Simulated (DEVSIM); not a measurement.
abrupt In0.49Ga0.51P p-n junction

Device: abrupt In0.49Ga0.51P p-n junction, at 350 K.

```csv
layer (left to right),material,thickness (μm),Nd (cm⁻³),Na (cm⁻³),τn (s),τp (s)
1,In0.49Ga0.51P,1.60,-,3.6e16,1.5e-8,1.5e-8
2,In0.49Ga0.51P,12.0,8.8e16,-,1.5e-8,1.5e-8
```

Left contact: ohmic. Right contact: ohmic. Voltage is applied to the left contact. Recombination: SRH at mid-gap. Mobility is μmin + (μ − μmin)/(1 + (N/Nref)^α).

The device is made up for the run: typed textbook-type constants, with dimensions and the other settings drawn at random. Values at 300 K; Nc and Nv go as T^1.5, mobilities as T to minus their exponent, the gap by Varshni's rule with the affinity fixed.

```tsv
parameter	In0.49Ga0.51P
gap (eV)	1.89
affinity (eV)	4
permittivity	11.8
Nc (cm⁻³)	9e17
Nv (cm⁻³)	1.3e19
μn (cm²/Vs)	1500
μp (cm²/Vs)	80
μn,min	400
μp,min	15
Nref,n	2e16
Nref,p	1.5e17
αn	0.7
αp	0.8
T exponent of μn	1.66
T exponent of μp	2
Varshni α (eV/K)	0.0005
Varshni β (K)	250
```

Simulated with DEVSIM: 1D drift-diffusion, Boltzmann statistics, complete ionisation; no tunnelling, impact ionisation, image-force lowering or self-heating.

| Item | Result |
|---|---|
| Potential step across the device at zero bias | 1.608 V |
| Largest field in the device at zero bias | 110000 V/cm |
| Dark forward voltage at 1 A/cm² | 1.377 V |
| Dark forward voltage at 100 A/cm² | 1.537 V |

Dark forward current:

```csv
V (V),J (A/cm²)
0.05,1.2e-12
0.15,9.8e-12
0.25,5.6e-11
0.35,3.1e-10
0.45,1.7e-9
0.55,9.4e-9
0.65,5.2e-8
0.75,2.9e-7
0.85,1.7e-6
0.95,1.0e-5
1.05,7.4e-5
1.15,0.00086
1.25,0.017
1.35,0.41
1.45,10
1.55,130
1.65,500
1.75,1000
1.85,1600
1.95,2300
```

Dark reverse current:

```csv
V (V),J (A/cm²)
-0.40,-3.4e-12
-1.00,-7.2e-12
-2.00,-1.2e-11
-3.00,-1.7e-11
-4.00,-2.1e-11
-6.00,-2.8e-11
-8.00,-3.4e-11
-10.00,-4.0e-11
-13.00,-4.7e-11
-16.00,-5.4e-11
-20.00,-6.2e-11
```
